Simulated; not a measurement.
**Effect of biaxial strain +0.50 %, plane normal [001], relaxed out of plane on BeS**

The reference is BeS in the zinc blende structure (space group F-43m, No. 216; a = 4.869 Å). Axes: x, y, z lie along the cube axes.

It is then changed as follows: biaxial strain +0.50 %, plane normal [001], relaxed out of plane (Cartesian); in-plane vectors clamped, the third vector and the atoms free.

Level of theory: Kohn–Sham DFT with the r2SCAN functional, run with PAW and 500 eV plane waves, scalar-relativistic without spin-orbit coupling. Settings: 12×12×12 k-points, 0.05 eV Fermi–Dirac smearing.

```json
[
 {"quantity": "volume per atom", "base": "14.43 Å³", "changed": "14.51 Å³", "shift": "+0.088 Å³"},
 {"quantity": "space group", "base": "F-43m (No. 216)", "changed": "I-4m2 (No. 119)", "shift": "–"},
 {"quantity": "shortest interatomic distance", "base": "2.108 Å", "changed": "2.112 Å", "shift": "+0.004 Å"},
 {"quantity": "energy relative to the base (free energy F)", "base": "0 meV/atom", "changed": "+0.4 meV/atom", "shift": "+0.4 meV/atom"},
 {"quantity": "pressure (mean of the normal stresses, compression positive)", "base": "0.00 GPa", "changed": "-0.59 GPa", "shift": "-0.585 GPa"},
 {"quantity": "band gap", "base": "3.59 eV", "changed": "3.52 eV", "shift": "-0.07 eV"},
 {"quantity": "gap character", "base": "–", "changed": "indirect, Γ → M", "shift": "–"},
 {"quantity": "smallest direct gap", "base": "6.22 eV", "changed": "6.20 eV", "shift": "-0.028 eV"},
 {"quantity": "electron mass", "base": "0.79 mₑ along k, 0.29 mₑ across (at X)", "changed": "0.78 mₑ along k, 0.29 mₑ across (at M)", "shift": "–"},
 {"quantity": "hole mass", "base": "–", "changed": "0.34 mₑ out of plane, 0.56 mₑ in plane (at Γ)", "shift": "–"},
 {"quantity": "valence-band top at Γ (three highest levels, from the VBM)", "base": "0.00, 0.00, 0.00 eV", "changed": "0.00, -0.05, -0.05 eV", "shift": "–"},
 {"quantity": "out-of-plane strain", "base": "–", "changed": "-0.39 %", "shift": "–"},
 {"quantity": "mean in-plane stress (compression positive)", "base": "–", "changed": "-0.9 GPa", "shift": "–"}
]
```

Final structure (turned so that z lies along the plane normal):

```
BeS
1.0
    3.45985     0.00000     0.00000
    0.00000     3.45985     0.00000
    1.72993    -1.72993     2.42480
Be S
1 1
Direct
  0.00000   0.00000   0.00000
  0.75000   0.75000   0.50000
```

Masses are band curvatures over ±0.01 Å⁻¹ around the edge. Along k means along the line from Γ to the band edge. Stability against distortions was not tested. k-point labels follow each cell's own Brillouin zone.
